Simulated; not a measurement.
Given:

```
CELL_PARAMETERS angstrom
      0.00000     0.00000    -3.40677
     -1.71647     2.42746    -1.70338
      1.71647     2.42746    -1.70338
ATOMIC_POSITIONS crystal
  Ca 0.50000 0.50000 0.50000
  O  0.00000 0.00000 0.00000
```

No spin polarisation.

Level of theory: PBE/PAW, no spin-orbit coupling, earlier PAW set. k-mesh 12×12×12 (Γ-centred); smearing 0.05 eV (Fermi–Dirac).

Problem. Predict the smallest direct gap.

Solution. 4.02 eV.

Problem. What valence-band top at Γ (three highest levels, from the VBM) does the calculation give?

Solution. 0.00, -0.02, -0.03 eV.

A biaxial case was relaxed in a doubled cell and then solved in the primitive one. The cells carry an imposed strain or load. Whether these cells are dynamically stable was not tested. The cell was made from CaO in the rock salt structure (space group Fm-3m, No. 225) by this change: biaxial strain +0.50 %, plane normal [110], relaxed out of plane.
